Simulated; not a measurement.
Checking a run of the unnamed code on a (111) slab of Si2Mo (cut from a parent of space group no. 139; 18 atoms in the cell). The aim is a self-consistent single point with DFT, PBE, plane waves, PAW files.

Cell that was meant: a = 4.4354 Å, b = 8.2684 Å, c = 16.1567 Å, α = 90.00°, β = 90.00°, γ = 74.44°.

Part of the input:

Unnamed-code input:
```yaml
    - { symbol: Mo, position: [0.709102, 0.481797, 0.466327] }
    - { symbol: Mo, position: [0.517239, 0.865522, 0.668360] }
    - { symbol: Mo, position: [0.247860, 0.404280, 0.601020] }
basis:
  ecutrho_ratio: 2
kpoints:
  mp_grid: { grid: [4, 4, 1] }
hamiltonian:
```

The program printed (abridged):

```
   [... lines left out ...]
Bands: 84, of which v1, the nominal top of the filled ones, is band 66 counted from 1 (65 counted from 0)
Symmetry: 4 space group operations
Space group: C2/m (ITA 12), of the structure as read, at distance tolerance 8.3e-5 Å
k-points: 7 of 16
Initial density: superposition of atomic densities (neutral atoms: chi_scale 0, normalization atom)
Initial wavefunctions: pseudopotential atomic-orbital guess
Eigensolver: davidson
Functional: x = pbe(κ = 0.804, μ = 0.2195149727645171), c = pbe(β = 0.06672455060314922)
SCF iter   1: F=—  HF=-37373.116021 eV  |F-HF|=—  |Δ(HF+E_count)|=         —  Δρ=5.69e-2  dr2=5.28e1  ethr=3.10e-3  ⟨swp⟩=13.1  Hψ=3736  notcnv=0
all-band conjugate gradients solve this SCF's bands
preconditioner: auto → LDOS
SCF iter   2: F=—  HF=-37374.065646 eV  |F-HF|=—  |Δ(HF+E_count)|=   9.50e-1  Δρ=6.59e-2  dr2=7.54e1  ethr=3.10e-3  ⟨swp⟩=4.3  Hψ=1536  notcnv=0  defer=75
   [... lines left out ...]
SCF iter   9: F=—  HF=-37363.368904 eV  |F-HF|=—  |Δ(HF+E_count)|=   7.91e-6  Δρ=2.00e-5  dr2=5.63e-6  ethr=2.19e-8  ⟨swp⟩=2.6  Hψ=999  notcnv=0  defer=71
SCF iter  10: F=—  HF=-37363.368905 eV  |F-HF|=—  |Δ(HF+E_count)|=   6.44e-7  Δρ=6.43e-6  dr2=3.99e-7  ethr=4.26e-9  ⟨swp⟩=2.4  Hψ=959  notcnv=0  defer=71
SCF iter  11: F=-37363.368905 eV  HF=-37363.368905 eV  |F-HF|=4.59e-8  |Δ(HF+E_count)|=   1.05e-7  Δρ=2.86e-6  dr2=9.92e-8  ethr=7.58e-11  ⟨swp⟩=24.4  Hψ=3998  notcnv=0
SCF 1 converged in 11 iterations: F = -37363.368905 eV  dr2 = 9.92e-8
Free energy (F): -37363.368905 eV
Internal energy: -37363.313527 eV  (E = F + TS)
E sigma→0 (E₀):  -37363.341216 eV
Entropy (-TS):   -0.055378 eV (-3.077 meV/atom)
Fermi energy:    4.153487 eV
--- Forces (eV/Å), atoms counted from 1 ---
  atom   1  Si     0.00000000     0.14556593    -0.35131318
  atom   2  Si     0.00000000     0.17467481    -0.18156510
  atom   3  Si     0.00000000     0.21157085    -0.06163316
  atom   4  Si     0.00000000    -0.59363759    -0.39250143
  atom   5  Si     0.00000000     0.23793649     0.76205254
  atom   6  Si     0.00000000    -0.23793649    -0.76205254
  atom   7  Si     0.00000000     0.17807251    -0.02390076
   [... lines left out ...]
  P = ⅓ Tr σ = 1.5330 GPa (15.330 kbar)
  The stress holds the Pulay correction, which leaves out the density cutoff's part. Without it, at fixed plane waves, as pw.x and ABINIT print it …
   [... lines left out ...]
```

Problem. Is anything amiss in this input, and did it matter?

Solution. Yes, but it hardly mattered here. The density cutoff is set to only twice the orbital cutoff, below the recommended value. The density and potential grid has to resolve products of orbitals and any augmentation charge. To fix it, restore the density cutoff. The run converged in 11 iterations, and against the sound input the free energy hardly moves (within 1 meV/atom) and the largest force stays at 1.144 eV/Å. The full log also holds (shortened here): “WARN basis.ecutrho_ratio = 2 (ecutrho = 840 eV) is below the records' recommended cutoff”.

The sound input it was made from differs as follows (other fixes are possible):
```diff
-basis:
-  ecutrho_ratio: 2
```

With that input, the run converged in 11 iterations: free energy E − TS (on the zero of these files) -37363.3686 eV; Fermi level (on the code's own zero) 4.15 eV; pressure averaged over the cell with its vacuum 1.53 GPa; largest force (vector length) 1.144 eV/Å (DFT, PBE, plane waves, PAW files).

On the sound input: the starting cell comes from a database of computed structures (which also holds hypothetical and non-ambient phases and stackings), without a prior relaxation at this level. The slab is cut from that crystal, and its faces are unrelaxed. Its lattice was rescaled in the plane by a random factor within 2.5 % of one. Spin polarisation is off. Forces in this geometry exceed 1 eV/Å. Without a gap this mesh is coarse (it stands for a supercell whose shortest in-plane vector is 18 Å).
